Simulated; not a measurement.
Start of a relaxation of (Ru,Os) alloy cell Os3Ru (hexagonal close-packed start), prepared with a machine-learned potential:

```yaml
crystal:
  lattice:
    - [0.00061, -4.77338, -4.33357]
    - [0.00086, 4.77360, -4.33382]
    - [5.51105, 0.00004, 4.33276]
  atoms:
    - { symbol: Ru, position: [0.58340, 0.41647, 0.24990] }
    - { symbol: Os, position: [0.20793, 0.54093, 0.99892] }
    - { symbol: Ru, position: [0.70703, 0.04169, 0.99924] }
    - { symbol: Os, position: [0.33478, 0.16630, 0.74991] }
    - { symbol: Os, position: [0.45928, 0.79077, 0.50088] }
    - { symbol: Os, position: [0.95922, 0.29284, 0.50177] }
    - { symbol: Os, position: [0.08322, 0.91782, 0.25078] }
    - { symbol: Ru, position: [0.83284, 0.66644, 0.74992] }
    - { symbol: Os, position: [0.54177, 0.20714, 0.49965] }
    - { symbol: Os, position: [0.16563, 0.33302, 0.24917] }
    - { symbol: Os, position: [0.66590, 0.83331, 0.24862] }
    - { symbol: Os, position: [0.29003, 0.95821, 0.99997] }
    - { symbol: Os, position: [0.41661, 0.58283, 0.75094] }
    - { symbol: Ru, position: [0.91767, 0.08370, 0.75036] }
    - { symbol: Os, position: [0.04196, 0.70875, 0.49973] }
    - { symbol: Os, position: [0.79272, 0.45978, 0.00024] }
```

Computed with r2SCAN (plane waves to 500 eV, PAW). Scalar-relativistic, without spin–orbit coupling; the runs are not spin-polarised. Its k-point mesh 6×6×6, Fermi–Dirac width 0.05 eV.

Held fixed: nothing of the cell; free forces relaxed under 0.03 eV/Å.

Q: What does it relax into, and how much energy is released?

A: The energy falls by 0.193 eV, and the end has space group P1.

```yaml
crystal:
  lattice:
    - [-0.00003, -4.72808, -4.30434]
    - [0.00046, 4.72821, -4.30449]
    - [5.45806, 0.00021, 4.30414]
  atoms:
    - { symbol: Ru, position: [0.58313, 0.41662, 0.24965] }
    - { symbol: Os, position: [0.20778, 0.54184, 0.99966] }
    - { symbol: Ru, position: [0.70736, 0.04181, 0.99960] }
    - { symbol: Os, position: [0.33399, 0.16682, 0.75024] }
    - { symbol: Os, position: [0.45825, 0.79127, 0.49989] }
    - { symbol: Os, position: [0.95894, 0.29200, 0.50065] }
    - { symbol: Os, position: [0.08331, 0.91669, 0.24985] }
    - { symbol: Ru, position: [0.83324, 0.66634, 0.75017] }
    - { symbol: Os, position: [0.54205, 0.20794, 0.50036] }
    - { symbol: Os, position: [0.16599, 0.33325, 0.24964] }
    - { symbol: Os, position: [0.66632, 0.83358, 0.24963] }
    - { symbol: Os, position: [0.29112, 0.95786, 0.99962] }
    - { symbol: Os, position: [0.41691, 0.58332, 0.75047] }
    - { symbol: Ru, position: [0.91752, 0.08372, 0.75043] }
    - { symbol: Os, position: [0.04220, 0.70848, 0.50041] }
    - { symbol: Os, position: [0.79188, 0.45845, 0.99974] }
```
